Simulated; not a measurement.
Consider the energy of the reaction as written. Reaction: cell C + cell D → cell A + cell B. Negative: the products are lower in energy.

Cell A: a periodic stack of composition Si28O12, 2.22 g/cm³, strained in plane, with a, b and their angle held at those of Si (diamond, Fd-3m); spin state with PBE: run without spin, k-point mesh 4×4×1.
```xyz
40
Lattice="5.4700 0.0000 -0.0007 0.0000 5.4700 -0.0003 1.3645 1.3662 24.4927" Properties=species:S:1:pos:R:3 pbc="T T T"
Si     0.3181     5.2798     0.1734
Si     2.3776     2.8525     0.1876
Si     1.3420     1.3316     1.6404
Si     4.0792     4.0727     1.3568
Si     2.7902     5.4254     2.8671
Si     5.3641     2.7114     2.8613
Si     1.3395     4.0670     4.1868
Si     4.0803     1.3354     4.2726
Si     5.4748     5.4382     5.5980
Si     2.6806     2.6995     5.5901
Si     1.3531     1.3323     6.9794
Si     4.0676     4.0710     6.9403
Si     2.7214     5.4352     8.3438
Si     5.4340     2.7025     8.3051
Si     1.3135     4.0670     9.6835
Si     4.1071     1.3363     9.6971
Si     5.4504     5.4357    11.0970
Si     2.7047     2.7012    11.0122
Si     1.4229     1.3232    12.4238
Si     3.9971     4.0794    12.4165
Si     2.7154     5.4387    13.9273
Si     5.4407     2.6995    13.6441
Si     1.0115     4.2195    15.0952
Si     4.4219     1.1768    15.1131
O      5.4512     5.4291    15.6609
O      3.9776     2.2287    16.3331
Si     2.6864     2.6344    17.2658
O      1.4741     3.1501    16.2874
O      2.8588     3.9229    18.2627
O      2.4302     1.2254    18.0672
Si     2.7299     5.3824    19.0162
O      4.1883     5.4597    19.7452
O      1.4534     5.4600    20.0316
Si     5.4652     5.3829    20.7603
O      5.1655     6.6966    21.7088
O      5.5947     3.9241    21.5149
Si     5.4197     2.6355    22.5113
O      4.2050     3.1513    23.4865
O      6.7086     2.2299    23.4473
O      2.7084     5.4263    24.1158
```

Cell B: a periodic stack of composition Si26O8, 2.27 g/cm³, strained in plane, with a, b and their angle held at those of Si (diamond, Fd-3m); spin state with PBE: run without spin, k-point mesh 4×4×1.
```xyz
34
Lattice="5.4700 0.0000 -0.0009 0.0000 5.4700 -0.0005 -1.3710 -1.3694 21.0199" Properties=species:S:1:pos:R:3 pbc="T T T"
Si     0.3799     5.3715     0.0445
Si     1.0436     1.5428    21.0380
Si     1.4136     1.4048     1.5134
Si     4.1338     4.1348     1.1890
Si     2.8631     0.0196     2.7221
Si    -0.0474     2.7863     2.7129
Si     1.4017     4.1388     4.0395
Si     4.1493     1.4036     4.1270
Si     0.0720     0.0393     5.4568
Si     2.7437     2.7666     5.4412
Si     1.4204     1.4015     6.8370
Si     4.1306     4.1400     6.7931
Si     2.7864     0.0328     8.2028
Si     0.0294     2.7730     8.1591
Si     1.3757     4.1348     9.5433
Si     4.1751     1.4068     9.5508
Si     0.0431     0.0378    10.9575
Si     2.7730     2.7688    10.8681
Si     1.4962     1.3876    12.2811
Si     4.0552     4.1541    12.2760
Si     2.7702     0.0305    13.8067
Si     0.0421     2.7727    13.4828
Si     1.0483     4.2790    14.9759
Si     4.4838     1.2684    14.9530
O      0.0322     0.0442    15.5352
O      4.0244     2.4135    16.0913
Si     2.7980     2.8455    17.0984
O      1.4869     3.1551    16.1489
O      2.8385    -1.1867    17.9050
O      2.8384     1.5482    18.1105
Si     2.7958     0.1107    18.9169
O      1.4826     0.4212    19.8632
O      4.0196    -0.3212    19.9272
O      0.0239     2.7758    20.4813
```

Cell C: a periodic stack of composition Si29O14, 2.20 g/cm³, strained in plane, with a, b and their angle held at those of Si (diamond, Fd-3m); spin state with PBE: run without spin, k-point mesh 4×4×1.
```xyz
43
Lattice="5.4700 0.0000 -0.0033 0.0000 5.4700 -0.0033 -1.3830 1.3520 26.2289" Properties=species:S:1:pos:R:3 pbc="T T T"
Si     0.1639     5.1078     0.2288
Si     2.5860     3.0435     0.2365
Si     1.3751     1.3419     1.4156
Si     4.1094     4.0814     1.6868
Si     2.7349     5.5276     2.9196
Si     0.0182     2.6350     2.9165
Si     1.3736     4.0813     4.2406
Si     4.1160     1.3487     4.3266
Si     0.0093     5.4217     5.6538
Si     2.7469     2.7451     5.6437
Si     1.3894     1.3477     6.9979
Si     4.1034     4.0858     7.0322
Si     2.7465     5.4638     8.3976
Si     0.0137     2.7070     8.3633
Si     1.3521     4.0848     9.7404
Si     4.1451     1.3529     9.7531
Si     0.0147     5.4502    11.1546
Si     2.7495     2.7244    11.0690
Si     1.4616     1.3440    12.4761
Si     4.0391     4.0974    12.4788
Si     2.7536     5.4607    13.9799
Si     0.0158     2.7188    13.7086
Si     1.0538     4.2446    15.1575
Si     4.4595     1.1967    15.1681
O      0.0192     5.4514    15.7169
O      4.0138     2.2405    16.3912
Si     2.7404     2.6825    17.3304
O      1.5154     3.1967    16.3679
O      2.9762     3.9907    18.2890
O      2.4506     1.2957    18.1594
Si     2.7871     5.4320    19.0672
O      4.2324     5.5801    19.8099
O      1.5008     5.4047    20.0698
Si     0.0449     5.4042    20.8121
O     -0.1313     6.6868    21.8108
O      0.0447     3.9484    21.5547
Si     0.0165     2.6620    22.5571
O      1.4571     2.4725    23.3364
O     -1.3178     2.9985    23.4672
Si     2.7658     2.7101    24.2940
O      2.2517     3.9370    25.2545
O      3.2078     1.4385    25.2353
O     -0.0067     5.4275    25.9074
```

Cell D: a periodic stack of composition Si25O6, 2.30 g/cm³, strained in plane, with a, b and their angle held at those of Si (diamond, Fd-3m); spin state with PBE: run without spin, k-point mesh 4×4×1.
```yaml
crystal:
  lattice:
    - [5.46999, 0.00000, -0.00001]
    - [0.00000, 5.46999, -0.00008]
    - [-1.36753, 1.36720, 19.28064]
  atoms:
    - { symbol: Si, position: [0.06283, 0.97779, 0.99713] }
    - { symbol: Si, position: [0.43557, 0.52374, 0.99703] }
    - { symbol: Si, position: [0.26855, 0.23166, 0.07428] }
    - { symbol: Si, position: [0.76430, 0.73537, 0.05671] }
    - { symbol: Si, position: [0.55025, 0.96229, 0.13611] }
    - { symbol: Si, position: [0.01792, 0.46936, 0.13645] }
    - { symbol: Si, position: [0.30142, 0.69947, 0.20496] }
    - { symbol: Si, position: [0.80213, 0.19674, 0.20933] }
    - { symbol: Si, position: [0.07542, 0.93131, 0.27825] }
    - { symbol: Si, position: [0.56351, 0.42956, 0.27767] }
    - { symbol: Si, position: [0.33706, 0.16457, 0.35002] }
    - { symbol: Si, position: [0.83740, 0.66084, 0.34765] }
    - { symbol: Si, position: [0.60680, 0.89484, 0.41846] }
    - { symbol: Si, position: [0.10306, 0.39518, 0.42083] }
    - { symbol: Si, position: [0.37354, 0.63321, 0.49022] }
    - { symbol: Si, position: [0.87179, 0.12130, 0.49080] }
    - { symbol: Si, position: [0.14172, 0.85921, 0.56351] }
    - { symbol: Si, position: [0.63898, 0.35992, 0.55914] }
    - { symbol: Si, position: [0.40454, 0.10805, 0.63237] }
    - { symbol: Si, position: [0.91161, 0.57572, 0.63202] }
    - { symbol: Si, position: [0.67392, 0.82636, 0.69420] }
    - { symbol: Si, position: [0.17763, 0.32211, 0.71176] }
    - { symbol: Si, position: [0.42006, 0.62064, 0.77134] }
    - { symbol: Si, position: [0.96601, 0.99338, 0.77144] }
    - { symbol: O, position: [0.20057, 0.80020, 0.80006] }
    - { symbol: O, position: [0.76698, 0.06404, 0.83005] }
    - { symbol: Si, position: [0.72101, 0.27877, 0.88424] }
    - { symbol: O, position: [0.64856, 0.52010, 0.82983] }
    - { symbol: O, position: [0.50626, 0.32474, 0.93842] }
    - { symbol: O, position: [0.96233, 0.20632, 0.93865] }
    - { symbol: O, position: [0.24243, 0.75833, 0.96841] }
```

Plane-wave PAW calculations with the program, its default PAW set, cutoff 420 eV, 500 eV for r2SCAN. The structures are at rest with PBE, within the held lattices; other levels are single points on them. HSE06 runs on coarser k-point meshes, mended by the PBE difference between the two meshes. Neutral cells; Fermi-Dirac smearing of at most 0.05 eV in the solids, energies taken to zero width. The lattices are those relaxed with PBE or held as stated, so at other levels the solids can be strained, which adds to the spread. Larger cells are relaxed from a start prepared with the learned potential CHGNet, on a coarser mesh till forces fall under 0.03 eV/Å, which some starts already meet. A dispersion term (D3(BJ), or D4 for r2SCAN) was computed beside these levels and is taken off wherever the name lacks it. Static lattices, no vibrational contributions. The structures are the rest points that the relaxations reached, not proven lowest. Values are for these cell sizes. Cell D has symmetry C2 within 0.02 Å and got no random move, so less symmetric positions, which may lie lower, weren't tried.

Levels: PBE, PBEsol, r2SCAN, r2SCAN+D4, HSE06, HSE06+D3(BJ).

### Question
Is the change downhill or uphill at each level?

### Answer
downhill: PBE (-0.33), PBEsol (-0.33), r2SCAN (-0.37), r2SCAN+D4 (-0.36), HSE06 (-0.37), HSE06+D3(BJ) (-0.36) (values in eV; within 0.05 eV of zero counts as too close to call). The levels shown span only 0.04 eV, too little to tell them apart.
